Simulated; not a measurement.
A calculation on Hg₃S₂F₂ (I2₁3, No. 199; start COD 1528807) returned lattice constant a 7.973 Å, cohesive energy 2.87 eV/atom.

Problem. Which level of theory produced these numbers?
(A) LDA
(B) PBE
(C) PBEsol
(D) r²SCAN

Solution. A, LDA

The others give: PBEsol 8.134 Å, 2.39 eV/atom; PBE 8.399 Å, 2.05 eV/atom; r²SCAN 8.182 Å, 2.19 eV/atom.

Unless a cell is named, each level is at its own relaxed cell (LDA 18.10, PBE 21.16, PBEsol 19.22, r²SCAN 19.56 Å³/atom).

Caveats: the relaxation could not lower the start's symmetry, so the cell can be a saddle point above a distorted one (PBEsol, PBE, r²SCAN, LDA). The program's density-functional and Hartree–Fock values are scalar-relativistic unless marked +SOC, with PAW data made under PBE.
